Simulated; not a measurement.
Start of a relaxation of PtS2 on CaF2-ML (PtS2 octahedral (1T); CaF2-ML a predicted or substrate-bound sheet, here free; layers strained to one cell):

```xyz
6
Lattice="3.5918 0.0000 0.0000 -1.7959 3.1106 0.0000 0.0000 0.0000 25.4600" Properties=species:S:1:pos:R:3 pbc="T T T"
F      1.7959     1.0369     9.0000
Ca     0.0000     0.0000     9.9500
F      0.0000     2.0737    10.9000
S      0.0000     2.0737    14.0000
Pt     1.7959     1.0369    15.2300
S      0.0000     0.0000    16.4600
```

Calculation: PBE+D3(BJ) (plane waves to 420 eV, PAW). Scalar-relativistic, without spin–orbit coupling. Its k-point mesh 9×9×1, Fermi–Dirac width 0.01 eV. A dipole correction is on.

Held fixed: the whole cell; free forces relaxed under 0.012 eV/Å.

Task: What does it relax into, and how much energy is released?

Result: The energy falls by 0.011 eV, and the end has space group P3m1, which the start had and the run cannot lower; the largest move of an atom within the cell is 0.100 Å (S4).

```xyz
6
Lattice="3.5918 0.0000 0.0000 -1.7959 3.1106 0.0000 0.0000 0.0000 25.4600" Properties=species:S:1:pos:R:3 pbc="T T T"
F      1.7959     1.0369     8.9078
Ca     0.0000     0.0000     9.8706
F      0.0000     2.0737    10.8226
S      0.0000     2.0737    14.1002
Pt     1.7959     1.0369    15.3129
S      0.0000     0.0000    16.5258
```
